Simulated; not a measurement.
## Step by step: energy of one form of Cr over another

This concerns the energy of one magnetic order of bcc Cr over another: A is a long bcc cell whose antiferromagnetic order is modulated, with a node where the moments vanish in PBE, and B is the plain antiferromagnet. The value is E(A) − E(B), in meV per atom.

A: Cr (I4/mmm), 21 atoms in the cell; spin state with PBE: moments up on 9 and down on 10 atoms, net moment 0.0 μB a cell.
```
Cr
1.0
    0.00000    -2.85762     0.00000
    2.85762     0.00000     0.00000
   -1.42881     1.42881    30.00481
Cr
21
Cartesian
  0.00000   0.00000   0.00000
  1.42881  -1.42881   1.43247
  0.00000   0.00000   2.86478
  1.42881  -1.42881   4.29683
  0.00000   0.00000   5.72841
  1.42881  -1.42881   7.15925
  0.00000   0.00000   8.58907
  1.42881  -1.42881  10.01746
  0.00000   0.00000  11.44403
  1.42881  -1.42881  12.86857
  0.00000   0.00000  14.29136
  1.42881  -1.42881  15.71345
  0.00000   0.00000  17.13624
  1.42881  -1.42881  18.56077
  0.00000   0.00000  19.98735
  1.42881  -1.42881  21.41574
  0.00000   0.00000  22.84555
  1.42881  -1.42881  24.27640
  0.00000   0.00000  25.70797
  1.42881  -1.42881  27.14002
  0.00000   0.00000  28.57234
```
Directions of the spins, in the order of the atoms (0 for none): + - + - + - + - + - 0 0 - + - + - + - + -.

B: Cr (bcc, Im-3m), 2 atoms in the cell; spin state with PBE: moments up on 1 and down on 1 atoms, net moment 0.0 μB a cell.
```
Cr
1.0
    2.86406     0.00000     0.00000
    0.00000     2.86406     0.00000
    0.00000     0.00000     2.86406
Cr
2
Direct
  0.00000   0.00000   0.00000
  0.50000   0.50000   0.50000
```
Directions of the spins, in the order of the atoms (0 for none): + -.

Setting: static, neutral cells (PAW) whose structures rest at the PBE level. The program runs with its PAW set soft_1. Other levels take these structures. The lattices are those relaxed with PBE, so at other levels the solids can be strained. Larger cells are relaxed from a start prepared with the learned potential CHGNet, on a coarser mesh till forces fall under 0.03 eV/Å, which some starts already meet. A dispersion term (D3(BJ), or D4 for r2SCAN) was computed beside these levels and is taken off wherever the name lacks it. Space groups of crystals are read within 0.01 Å. No search over spin orders was made beyond those shown. The spin orders are those of the cells' starts and needn't be lowest. Both cells have nearly the same bcc lattice, so the difference is essentially all magnetic. The state moves with the level: the moments in B are 2.05 μB an atom with r2SCAN and 0.95 μB with PBE, and those in A away from the node grow alike. A has a net moment of 0.6 μB with r2SCAN and 0.0 μB with PBE. Real Cr has a long spin-density wave as its ground state, with far smaller moments than r2SCAN gives, so the value shows what r2SCAN makes of Cr, not the measured order of the two.

Total energies of the cells in eV, at zero smearing width. They compare only within one column; the weights balance every element.

```
cell            atoms  weight        r2SCAN
--------------  -----  ------  ------------
A: Cr (I4/mmm)     21      +1  -71034.68535
B: Cr (bcc)         2   −21/2   -6765.30345
```

r2SCAN: (-71034.68535) − 21/2 × (-6765.30345) = 1.001 eV; dividing by 21 atoms gives 48 meV/atom.
